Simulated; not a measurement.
The parent structure is InAs in the zinc blende structure (space group F-43m, No. 216).

```xyz
2
Lattice="0.0000 3.0436 3.0436 3.0436 0.0000 3.0436 3.0436 3.0436 0.0000" Properties=species:S:1:pos:R:3 pbc="T T T"
In     0.0000     0.0000     0.0000
As     1.5218     1.5218     1.5218
```

Cartesian axes are those of the cell as printed.

Method: PBEsol, no SOC.

For the base:

Pressure: 0.0 GPa
Shortest interatomic distance: 263.6 pm

Modification: a pure shear with ε_xy = ε_yx = 0.0143, atoms relaxed at fixed cell.

Question: What does the calculation give for the energy relative to the base, pressure, valley order and shortest interatomic distance after the change?

Answer: The energy goes up by 2.5 meV/atom; the pressure (mean of the normal stresses, compression positive) is still 0.0 GPa; the valley order (the lowest conduction-band minima on the path, energy above the VBM, named in the base's zone) is Γ 0.03 eV; L along [1-1-1] 0.65 eV; L along [111] 0.88 eV; X along [001] 1.33 eV; the shortest interatomic distance drops by 0.8 pm to 262.8 pm.

PBEsol without SOC wrongly closes the gap of InAs: in the base, the s-like level at Γ lies below the threefold p-like level, where the filled and empty bands touch. The Γ entry of 0.03 eV is therefore a p-like level split off by the shear, not the s-like conduction valley of real InAs.

The cells carry an imposed strain or load. No phonon test of stability was made. The final runs are not spin-polarised.
